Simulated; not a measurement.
Base system: PbI₂ in the CdI2 type structure (space group P-3m1, No. 164; a = 4.5593 Å, c = 6.9727 Å).

(Cell as relaxed with PBE-D3(BJ).)

Levels (PAW, earlier PAW set): PBE-D3(BJ) (420 eV, without spin-orbit coupling); PBEsol-D3(BJ) (420 eV, no SOC).

Each level relaxes its own structure.

```csv
base,PBE-D3(BJ),PBEsol-D3(BJ)
volume per atom,41.84 Å³,38.36 Å³
lattice parameter a,4.559 Å,4.440 Å
band gap,2.19 eV,1.92 eV
```

The change: full substitution Pb → Cu, then cell and atoms are relaxed.

```
quantity                       PBE-D3(BJ)  PBEsol-D3(BJ)
-----------------------------  ----------  -------------
shortest interatomic distance     2.757 Å     (withheld)
c/a ratio                           1.562     (withheld)
band gap                             zero     (withheld)
```

Problem. Predict the PBEsol-D3(BJ) column.

Solution. 
- shortest interatomic distance, PBEsol-D3(BJ): 2.708 Å
- c/a ratio, PBEsol-D3(BJ): 1.497
- band gap, PBEsol-D3(BJ): zero

PBE-D3(BJ)'s shortest interatomic distance lies 0.0497 Å above PBEsol-D3(BJ)'s (1.8 %); PBE-D3(BJ)'s c/a ratio lies 0.065 above PBEsol-D3(BJ)'s; the two agree on the band gap. Neither level is exact; PBEsol-D3(BJ) is the comparison here, not a measurement.

With I and Pb present, leaving out spin-orbit coupling can change the band edges. No phonon test of stability was made. As relaxed here, CuI2 is a hypothetical phase, not in the database extracts checked. All final runs are without spin polarisation. An odd electron count without spin: CuI2.
